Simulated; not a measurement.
Surface energy of the (111) surface of fcc Pb in its 1x1 cell, outermost plane spacing 2.91 Å in the ideal cut, worked from total energies, which count from the potentials' own zero.

Method: PBE (plane waves to 420 eV, PAW).

Model: 4-atom slab, 8.7 Å thick at the start (thin: gaps and levels are the slab's own), 12x12x1 mesh, Fermi-Dirac 0.1 eV, dipole correction, all atoms relaxed; start symmetry kept, larger cells not searched; no spin, no spin-orbit, no U.

| quantity | value |
|---|---|
| slab, Pb4 | -47625.3159 eV |
| bulk cell, Pb, on the slab's in-plane mesh | -11906.4118 eV |
| area of one face | 10.993 Å² |

**Question.** What surface energy follows, as the mean over the slab's two faces?

**Answer.** the slab holds N = 4 bulk cells, so E(slab) − N·E(bulk) = 0.331 eV. Divided by 2A = 21.99 Å² this is 15.1 meV/Å², and with 1 eV/Å² = 16.02 J/m², γ = 0.24 J/m².
